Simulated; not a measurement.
(GaP)6/(CdO)4 wurtzite (10-10) superlattice on GaP (GaP and CdO held in this type, which need not be the stable form)

A (10-10) superlattice of 6 layers of GaP and 4 of CdO (both in the wurtzite type), in-plane lattice that of GaP; the cell holds Ga12P12Cd8O8 (GaP and CdO held in this type, which need not be the stable form).

The numbers are results of PBE (plane waves to 420 eV, PAW), not measurements. Spin–orbit coupling is left out; PBE gaps are too small against experiment. Its k-point mesh 8×5×1, Fermi–Dirac width 0.01 eV.

| Property | Value |
|---|---|
| period | 31.61 Å |
| in-plane lattice vector | 3.882 Å |
| strain of bulk CdO held on this lattice, in plane and along the normal | +5.78 and +10.34 %, then -9.83 % |
| PBE gap of the superlattice over the mesh and listed points off it | 0.08 eV |

```
CELL_PARAMETERS angstrom
      3.88195     0.00000     0.00000
      0.00000     6.39576     0.00000
      0.00000     0.00000    31.60807
ATOMIC_POSITIONS crystal
  Ga 0.00000 0.97315 0.99248
  P  0.00000 0.34412 0.99738
  Ga 0.50000 0.46657 0.03182
  P  0.50000 0.84057 0.02768
  Ga 0.50000 0.96868 0.09906
  P  0.50000 0.34189 0.10252
  Ga 0.00000 0.46852 0.13729
  P  0.00000 0.84237 0.13497
  Ga 0.00000 0.96883 0.20601
  P  0.00000 0.34271 0.20806
  Ga 0.50000 0.46890 0.24337
  P  0.50000 0.84282 0.24164
  Ga 0.50000 0.96890 0.31253
  P  0.50000 0.34282 0.31425
  Ga 0.00000 0.46883 0.34989
  P  0.00000 0.84271 0.34784
  Ga 0.00000 0.96852 0.41861
  P  0.00000 0.34237 0.42093
  Ga 0.50000 0.46868 0.45684
  P  0.50000 0.84189 0.45338
  Ga 0.50000 0.96657 0.52407
  P  0.50000 0.34057 0.52822
  Ga 0.00000 0.47315 0.56342
  P  0.00000 0.84412 0.55852
  Cd 0.00000 0.03681 0.62915
  O  0.00000 0.40538 0.62269
  Cd 0.50000 0.55946 0.65182
  O  0.50000 0.91347 0.65731
  Cd 0.50000 0.06217 0.72138
  O  0.50000 0.42444 0.71705
  Cd 0.00000 0.56431 0.74386
  O  0.00000 0.92484 0.74669
  Cd 0.00000 0.06431 0.81204
  O  0.00000 0.42484 0.80921
  Cd 0.50000 0.56217 0.83451
  O  0.50000 0.92444 0.83885
  Cd 0.50000 0.05946 0.90408
  O  0.50000 0.41347 0.89859
  Cd 0.00000 0.53681 0.92674
  O  0.00000 0.90538 0.93320
```
